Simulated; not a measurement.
Output of a run (abridged):

```
WARN the atoms were moved onto the symmetric positions of the space group found under crystal.symmetry.tolerance 1.0e-5 (fractional …
WARN dft: RAYON_NUM_THREADS=1 ignored (pool sized by the plan → 1); use --threads N
Pseudopotentials: kind: paw
Pseudopotential: Cd, paw, valence charge 20
Pseudopotential: I, paw, valence charge 17
Crystal: 3 atoms, lattice volume = 241.665 Å³
Basis set: ecut = 420 eV, 4701 PW (Γ), exchange–correlation on 60×60×216 points (8 copies of the dense FFT grid, shifted against one another)
Bands: 33, of which v1, the nominal top of the filled ones, is band 27 counted from 1 (26 counted from 0)
Symmetry: 6 space group operations
k-points: 8 of 49 (time reversal used)
Initial density: superposition of atomic densities (neutral atoms: chi_scale 0, normalization atom), corrected by the library's trained network
Initial wavefunctions: pseudopotential atomic-orbital guess
Eigensolver: davidson
Functional: x = pbe(κ = 0.804, μ = 0.2195149727645171), c = pbe(β = 0.06672455060314922)
SCF iter   1: F=—  HF=-23282.021159 eV  |F-HF|=—  |Δ(HF+E_count)|=         —  Δρ=5.79e-4  dr2=6.47e-4  ethr=1.77e-3  p=0.000 e·Å  D=1.22e-5 V/Å  ΔV_dip=-0.00 eV  dr2_dipole=5.58e-8  V_vac-E_F(+/−)=5.06/5.06 eV  ⟨swp⟩=9.8  Hψ=1308  notcnv=0
all-band conjugate gradients solve this SCF's bands
efield: sawtooth ramp at fractional position 0.9500 (placed from the atoms, in the widest stretch of the axis that holds none …
preconditioner: auto → Resta (q_TF=auto, 2.125 Å⁻¹)
SCF iter   2: F=—  HF=-23282.024236 eV  |F-HF|=—  |Δ(HF+E_count)|=   3.08e-3  Δρ=5.63e-4  dr2=2.74e-3  ethr=1.20e-6  p=0.000 e·Å  D=8.17e-5 V/Å  ΔV_dip=-0.00 eV  dr2_dipole=1.49e-7  V_vac-E_F(+/−)=5.06/5.06 eV  ⟨swp⟩=3.6  Hψ=673  notcnv=0
SCF iter   3: F=—  HF=-23282.023918 eV  |F-HF|=—  |Δ(HF+E_count)|=   3.18e-4  Δρ=3.50e-4  dr2=6.47e-4  ethr=1.20e-6  p=0.000 e·Å  D=1.89e-5 V/Å  ΔV_dip=-0.00 eV  dr2_dipole=2.28e-9  V_vac-E_F(+/−)=5.04/5.04 eV  ⟨swp⟩=2.0  Hψ=297  notcnv=0
SCF iter   4: F=—  HF=-23282.024064 eV  |F-HF|=—  |Δ(HF+E_count)|=   1.47e-4  Δρ=1.01e-4  dr2=3.27e-5  ethr=1.20e-6  p=0.000 e·Å  D=7.20e-5 V/Å  ΔV_dip=-0.00 eV  dr2_dipole=9.36e-8  V_vac-E_F(+/−)=5.02/5.02 eV  ⟨swp⟩=2.0  Hψ=356  notcnv=0
SCF iter   5: F=—  HF=-23282.023982 eV  |F-HF|=—  |Δ(HF+E_count)|=   8.25e-5  Δρ=5.41e-5  dr2=3.22e-5  ethr=6.05e-8  p=-0.000 e·Å  D=-6.07e-5 V/Å  ΔV_dip=0.00 eV  dr2_dipole=1.49e-7  V_vac-E_F(+/−)=5.02/5.01 eV  ⟨swp⟩=2.5  Hψ=430  notcnv=0  defer=3
SCF iter   6: F=—  HF=-23282.023976 eV  |F-HF|=—  |Δ(HF+E_count)|=   5.86e-6  Δρ=2.88e-5  dr2=8.44e-6  ethr=5.96e-8  p=0.000 e·Å  D=8.64e-5 V/Å  ΔV_dip=-0.00 eV  dr2_dipole=1.36e-7  V_vac-E_F(+/−)=5.02/5.02 eV  ⟨swp⟩=1.6  Hψ=267  notcnv=0  defer=3
SCF iter   7: F=—  HF=-23282.023974 eV  |F-HF|=—  |Δ(HF+E_count)|=   1.31e-6  Δρ=1.56e-5  dr2=2.19e-6  ethr=1.56e-8  p=-0.000 e·Å  D=-1.10e-5 V/Å  ΔV_dip=0.00 eV  dr2_dipole=1.56e-8  V_vac-E_F(+/−)=5.02/5.02 eV  ⟨swp⟩=2.0  Hψ=283  notcnv=0  defer=3
SCF iter   8: F=—  HF=-23282.023974 eV  |F-HF|=—  |Δ(HF+E_count)|=   2.71e-7  Δρ=6.70e-6  dr2=4.23e-7  ethr=4.05e-9  p=0.000 e·Å  D=1.93e-5 V/Å  ΔV_dip=-0.00 eV  dr2_dipole=1.02e-9  V_vac-E_F(+/−)=5.02/5.02 eV  ⟨swp⟩=1.8  Hψ=280  notcnv=0  defer=3
SCF iter   9: F=-23282.023974 eV  HF=-23282.023974 eV  |F-HF|=3.25e-8  |Δ(HF+E_count)|=   4.21e-8  Δρ=1.96e-6  dr2=4.29e-8  ethr=1.85e-10  p=0.000 e·Å  D=1.21e-5 V/Å  ΔV_dip=-0.00 eV  dr2_dipole=2.08e-11  V_vac-E_F(+/−)=5.02/5.02 eV  ⟨swp⟩=10.9  [...]
SCF 1 converged in 9 iterations: F = -23282.023974 eV  dr2 = 4.29e-8
SCF converged after 9 iterations
Free energy (F): -23282.023974 eV
Harris-Foulkes:  -23282.023974 eV  (|F-HF|=3.25e-8)
Internal energy: -23282.023974 eV  (E = F + TS)
E sigma→0 (E₀):  -23282.023974 eV
Fermi energy:    0.503928 eV
Dipole field:    D = 0.000018 V/Å  (p = 0.000024 e·Å, saw-weighted, corrected)
Work function:   Φ+ = 5.0180 eV   Φ− = 5.0183 eV
Levels:          The Fermi level and band energies are counted from a zero that moves with the ramp; work functions are not
--- Per-component energies (eV) ---
  E_band       = -1631.689469
  E_kinetic    = 881.741516
  E_local      = -27014.834144  (includes V_loc(G=0)·N_el)
  E_nonlocal   = -147.238111
  E_hartree    = 13250.326026
  E_xc         = -431.871490
  E_vxc        = -477.446351  (∫ρ·V_xc dr)
  E_paw        = -13716.625728  (= ΣΔE_a)
  E_vpaw       = -1374.583528  (= ΣTr[D̂ρ^β])
  E_aug_tail   = 0.000021  (compensation charges beyond the density's cutoff)
  E_efield     = 0.000000  (sawtooth field / dipole correction)
  E_vefield    = -0.000000  (∫n·V_field dr)
  E_ewald      = 3896.477937
  E_smearing   = -0.000000  (= −TS)
  E_closure    = 0.000000  (closes the sum)
  Σ components = -23282.023974   (vs F -23282.023974, Δ=0.00e0)
--- Forces (eV/Å), atoms counted from 1 ---
  atom   1  Cd    -0.00000000     0.00000000    -0.00027430
  atom   2  I      0.00000000    -0.00000000     0.14671885
  atom   3  I     -0.00000000     0.00000000    -0.14644420
  max |Σ_I F_I| component: 3.52e-7 eV/Å
--- Band table (eV; the first three rows and the last of 8) ---
  k-point 0: bands = ["-102.1915", "-63.2660", "-63.2660", "-63.2594", "-44.5007", "-44.5007", "-44.5004", "-44.5004", "-44.4870", "-44.4870", "-44.4867", "-44.4867", "-44.4816", "-44.4814", "-12.7031", "-12.2083", "-8.3000", "-8.3000", "-8.1810", [...]
  k-point 1: bands = ["-102.1915", "-63.2660", "-63.2660", "-63.2594", "-44.5007", "-44.5006", "-44.5004", "-44.5003", "-44.4871", "-44.4870", "-44.4867", "-44.4867", "-44.4816", "-44.4813", "-12.6101", "-12.1839", "-8.2858", "-8.2589", "-8.1621", [...]
  k-point 2: bands = ["-102.1915", "-63.2661", "-63.2660", "-63.2593", "-44.5006", "-44.5004", "-44.5003", "-44.5001", "-44.4871", "-44.4871", "-44.4868", "-44.4867", "-44.4814", "-44.4812", "-12.3831", "-12.1301", "-8.2661", "-8.1935", "-8.1145", [...]
  k-point 7: bands = ["-102.1915", "-63.2662", "-63.2661", "-63.2593", "-44.5004", "-44.5002", "-44.5002", "-44.5000", "-44.4872", "-44.4871", "-44.4869", "-44.4867", "-44.4813", "-44.4811", "-12.0960", "-12.0727", "-8.1741", "-8.1442", "-8.0963", [...]
```

The structure:

```
CELL_PARAMETERS angstrom
      4.25068     0.00000     0.00000
     -2.12534     3.68119     0.00000
      0.00000     0.00000    15.44430
ATOMIC_POSITIONS crystal
  Cd 0.00000 0.00000 0.50000
  I  0.33333 0.66667 0.61151
  I  0.66667 0.33333 0.38849
```

Q: Reconstruct the input of this run.

A: Other spellings and defaults could give the same log, and not every line can be read from it. The input that was run (DFT, PBE, plane waves, default PAW files):

Input:
```yaml
crystal:
  lattice:
    - [4.250675, 0.000000, 0.000000]
    - [-2.125337, 3.681192, 0.000000]
    - [0.000000, 0.000000, 15.444300]
  atoms:
    - { symbol: Cd, position_ang: [0.000000, 0.000000, 7.722196] }
    - { symbol: I, position_ang: [-0.000002, 2.454129, 9.444298] }
    - { symbol: I, position_ang: [2.125340, 1.227063, 6.000002] }
basis:
  ecutwfc: 420.0 eV
kpoints:
  mp_grid:
    grid: [7, 7, 1]
hamiltonian:
  xc: pbe
  pseudopotentials:
    kind: paw
efield:
  axis: 3
  dipole_correction: true
scf:
  occupations:
    method: gaussian
    width: 0.2 eV
output:
  forces: true
  eigenvalues: true
```

The starting cell comes from a database of computed structures (which also holds hypothetical and non-ambient phases and stackings), without a prior relaxation at this level. The slab is cut from that crystal, and its faces are unrelaxed. Its lattice was rescaled in the plane by a random factor within 2.5 % of one. Spin-orbit coupling is off. Spin polarisation is off, though cut faces can carry moments; a gap of a slab can lie between surface states.

The program is a first-principles code.
